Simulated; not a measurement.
KF: response to strain

The reference is KF in the rock salt structure (space group Fm-3m, No. 225; a = 5.307 Å). Axes: x, y, z lie along the cube axes.

Strains are applied to the cell and any free atomic positions relax; under biaxial strain the out-of-plane vector relaxes too.

Method: PBEsol, without spin-orbit coupling.

```csv
case,band gap,ratio −ε⊥/ε∥,electron mass
base,6.15 eV,–,0.54 mₑ (at Γ)
"biaxial strain −2.08 %, plane normal [111], relaxed out of plane",6.25 eV,0.91,0.53 mₑ (at Γ)
"biaxial strain −1.25 %, plane normal [111], relaxed out of plane",6.21 eV,0.91,0.53 mₑ (at Γ)
"biaxial strain −0.83 %, plane normal [111], relaxed out of plane",6.19 eV,0.91,0.54 mₑ (at Γ)
"biaxial strain −0.42 %, plane normal [111], relaxed out of plane",6.17 eV,–,0.54 mₑ (at Γ)
"biaxial strain +0.42 %, plane normal [111], relaxed out of plane",6.12 eV,–,0.54 mₑ (at Γ)
"biaxial strain +1.25 %, plane normal [111], relaxed out of plane",6.07 eV,0.95,0.54 mₑ (at Γ)
"biaxial strain +1.67 %, plane normal [111], relaxed out of plane",6.04 eV,0.95,0.54 mₑ (at Γ)
"biaxial strain +2.08 %, plane normal [111], relaxed out of plane",6.01 eV,0.95,0.54 mₑ (at Γ)
"biaxial strain +2.50 %, plane normal [111], relaxed out of plane",5.98 eV,0.96,0.54 mₑ (at Γ)
```

Effective masses come from finite differences of ±0.01 Å⁻¹. Stability against distortions was not tested.
